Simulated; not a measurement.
CdS (zinc blende, the less common polytype), cut as (110) film, 2 layers, bare; geometry relaxed with PBE. The relaxation kept the symmetry of its start, so a lower minimum of less symmetry isn't excluded. The in-plane lattice is held at the bulk value. The smallest surface cell admits no reconstruction. With PBE run with an electronic-structure code the gap on the k-mesh of the run is 2.08 eV. k-points: Γ-centred 5×6×1 mesh; occupations: Fermi-Dirac, 0.020 eV; spin polarisation not allowed. Scalar-relativistic, no spin-orbit coupling.

Problem. What gap does HSE06 give on the same geometry and mesh?

Solution. 3.01 eV, wider by 0.93 eV.
